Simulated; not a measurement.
# RbCl (Pm-3m): band-edge transport data

Here is the system:

```xyz
2
Lattice="3.8871 0.0000 0.0000 0.0000 3.8871 0.0000 0.0000 0.0000 3.8871" Properties=species:S:1:pos:R:3 pbc="T T T"
Rb     0.0000     0.0000     0.0000
Cl     1.9435     1.9435     1.9435
```

Method: PBEsol, rigid bands (plane waves, PAW, scalar-relativistic). Cell: cell and atoms relaxed with PBEsol.

```yaml
band_gap: 4.94 eV
electron conductivity mass (300 K, dilute): 0.37 mₑ
hole conductivity mass (300 K, dilute): 1.74 mₑ
effective density of states N_c (300 K): 5.4e18 cm⁻³
effective density of states N_v (300 K): 3.5e20 cm⁻³
density_of_states_mass_electrons: 0.36 mₑ
density_of_states_mass_holes: 5.8 mₑ
Seebeck coefficient, n-type 1e19 cm⁻³, 300 K: -176 μV/K
best n-type power factor at 300 K for τ = 10 fs (best axis; densities from 1e16 to 1e21 cm⁻³ tried, whether or not they can be reached): 2.4 μW/(cm·K²) at 3e19 cm⁻³
Seebeck coefficient, p-type 1e19 cm⁻³, 300 K: 534 μV/K
```

Rigid bands; masses and Seebeck coefficients take one relaxation time τ for all states and one kind of carrier; polarons and phonon drag are left out. Spin-orbit coupling is left out; where it splits the top of the valence band, N_v and the p-type Seebeck coefficient come out somewhat high without it.

Computed structure, not matched to a measured one here, so possibly hypothetical: RbCl (Pm-3m).
